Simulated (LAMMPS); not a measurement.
MD of Mo (bcc) at zero pressure, 250 atoms, as a crystal; each row is its own run.

Level of theory: MD with a machine-learned potential, pair style snap, file Mo_Zuo_JPCA2020.quadratic.snap, run in LAMMPS.

| T (K) | enthalpy (eV/atom) |
|---|---|
| 200 | -10.800 |
| 300 | -10.774 |
| 1300 | -10.497 |
| 2170 | -10.223 |
| 2610 | -10.056 |

Question: Fit a straight line, y = a + b x, to these rows (x is the first column, y the second) and predict the run at x = 1740.

Answer: Least squares gives a = -10.870 and b = 0.0003042. At x = 1740 the fit predicts -10.341 eV/atom. The run itself gave -10.361 ± 0.003 eV/atom, so the fit is 20 meV/atom high.

Caution (rows 1740; 2170; 2610): a run this short can hold a crystal over, or a liquid under, the potential's own melting point, which these runs don't give.
